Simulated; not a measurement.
**rock-salt TaN (1 1 0) on tetragonal HfO2 (1 0 0), 2 O on N sites at each interface (film strained to the substrate, faces as cut)**

A periodic stack without vacuum, rock-salt TaN (1 1 0) on tetragonal HfO2 (1 0 0), 2 O on N sites at each interface (film strained to the substrate, faces as cut): substrate slab Hf24O48, film O4N20Ta24, surface cells [[1, -1], [3, 0]] and [[0, -2], [2, -2]], film strained by -0.1 and +3.2 %, faces HfO/HfO and NTa/NTa as cut (like faces can put a slab off its formula).

The start was prepared with a machine-learned potential, and the result is one local minimum, with the in-plane cell held and forces under 0.04 eV/Å; the film can end far from its bulk form.

These are PBE (plane waves to 420 eV, PAW) values and carry that method's errors. No spin–orbit coupling; the runs are not spin-polarised; PBE gaps are too small against experiment. Its k-point mesh 5×3×1, Fermi–Dirac width 0.05 eV.

The interface area is 56.9 Å² and the period is 24.94 Å. The gaps between the outermost planes at the two interfaces is 1.65 and 1.79 Å and the Hf–Ta contacts across the interfaces within 1.22 times the sum of covalent radii is 28, mean 3.70 Å. The O–Ta contacts across the interfaces within 1.22 times the sum of covalent radii comes out as 8, mean 2.14 Å. The Hf–O contacts across the interfaces within 1.22 times the sum of covalent radii comes out as 2, mean 2.21 Å and the Hf–N contacts across the interfaces within 1.22 times the sum of covalent radii is 2, mean 2.17 Å.

```xyz
120
Lattice="6.3798 -0.0005 0.0159 6.1086 8.9105 0.4606 0.4028 1.7709 25.0656" Properties=species:S:1:pos:R:3 pbc="T T T"
Hf     5.9356     3.1705     1.2125
Hf     8.3523     6.3547     1.3495
Hf    10.1242     9.1995     1.8694
Hf     6.8936     9.0842     2.9131
Hf     2.6806     3.2574     2.6955
Hf     4.9412     6.0956     2.7943
O      5.9442     0.8743     0.7469
O      7.9410     4.2633     1.0303
O     10.1496     7.1535     1.4975
O      3.9750     2.4596     1.4193
O      5.5309     5.2060     0.9456
O      8.0832     8.6685     1.2145
O      7.2221     2.2664     2.5678
O      9.3792     5.2654     2.9069
O     11.3997     8.3232     3.2899
O      5.2553     3.9594     3.0716
O      7.0913     6.7970     2.9565
O      2.8252     0.7611     3.0176
Hf     5.5077     3.4540     5.0567
Hf     7.4874     6.4433     5.2250
Hf     9.5755     9.3628     5.4163
Hf     6.2665     9.3685     6.7594
Hf     2.2021     3.4647     6.3788
Hf     4.2253     6.3993     6.5670
O      5.2976     1.4098     4.8732
O      7.3727     4.3574     4.8730
O      9.3589     7.3352     5.1241
O      3.2102     2.8460     4.6847
O      5.2924     5.8863     4.8900
O      7.1534     8.6690     5.0471
O      6.7328     2.5476     6.5774
O      8.7268     5.4977     6.6592
O     10.7880     8.4375     6.9248
O      4.4936     4.0929     6.7052
O      6.5157     7.0026     6.9564
O      2.3919     1.0362     6.5841
Hf     4.9356     3.6130     8.7482
Hf     6.9008     6.5932     8.9890
Hf     8.9306     9.5245     9.0941
Hf     5.5232     9.5768    10.5221
Hf     1.7003     3.5978    10.1276
Hf     3.6538     6.5019    10.3218
O      4.6575     1.5714     8.4926
O      6.8183     4.5798     8.7076
O      8.7534     7.4379     8.8347
O      2.6495     3.1639     8.3853
O      4.6464     5.9469     8.6191
O      6.6988     9.0111     8.8868
O      6.2354     2.6775    10.1661
O      8.1098     5.7019    10.6296
O     10.1393     8.5351    10.5525
O      3.9099     4.1351    10.4491
O      5.8697     7.1142    10.7057
O      2.2135     1.5244    10.3304
Hf     4.3755     3.8483    12.5544
Hf     6.7516     6.5980    12.5410
Hf     8.6115     9.7707    12.8131
Hf     5.4110     9.6016    13.8930
Hf     0.9595     3.4947    14.0451
Hf     3.4478     6.7570    14.1288
O      4.4561     1.5038    11.9002
O      6.3372     4.6156    12.4473
O      8.4825     7.6705    12.8360
O      2.3395     3.1153    12.5097
O      3.9373     5.8860    12.2835
O      6.6054     9.2538    12.2316
O      5.5158     2.7162    13.8654
O      7.7641     5.6123    14.4156
O      9.8584     9.1067    14.5438
O      3.9384     4.7440    14.4779
O      5.4141     7.4483    13.7592
O      1.2962     1.2183    14.0715
O      4.2177     2.7245    16.4757
N      7.4652     3.0218    16.1336
O      7.1846     7.3867    16.6256
N     10.4216     7.0556    16.2622
N      5.7991     4.7690    17.9753
N      9.0383     4.7083    17.9631
N      8.8413     9.2051    18.1352
N     11.9380     9.2404    18.1378
N      7.3511     2.7183    19.3215
N      4.1853     2.6349    19.2424
N     10.3445     7.1201    19.5666
N      7.1719     7.1636    19.4485
N      9.1135     4.5535    20.9935
N      5.7996     4.6205    21.0203
N     12.1333     9.0578    21.2305
N      8.7741     9.0144    21.1851
N      4.2553     2.5924    22.3281
N      7.3433     2.5452    22.2984
N      7.1735     6.9888    22.6224
N     10.3696     6.9991    22.5145
O      5.9134     4.7225    24.0743
N      8.9683     4.2973    24.0214
O      8.7558     8.6141    24.3098
N     12.0110     9.0502    24.2014
Ta     5.9514     2.5773    17.6514
Ta     2.4893     2.5419    17.7108
Ta     8.8489     6.9968    17.9404
Ta     5.4900     7.0264    17.9275
Ta     4.1911     4.9453    16.4687
Ta     7.3095     5.2317    16.5007
Ta     7.1138     9.7009    16.6396
Ta    10.3513     9.0843    16.6218
Ta     2.5423     2.3708    20.7934
Ta     5.7318     2.3387    20.7597
Ta     5.6271     6.8777    20.9882
Ta     8.7189     6.8170    21.0190
Ta     7.4553     4.9180    19.5288
Ta     4.2702     4.8965    19.4988
Ta    10.4402     9.3384    19.7724
Ta     7.2925     9.3768    19.6340
Ta     5.8377     2.1325    23.7670
Ta     2.7579     2.3196    23.8098
Ta     8.9018     6.3692    23.9911
Ta     5.5632     7.0517    23.9910
Ta     4.2101     4.7403    22.6586
Ta     7.4966     4.6925    22.4496
Ta     7.3421     9.2328    22.8361
Ta    10.4513     9.1714    22.6715
```
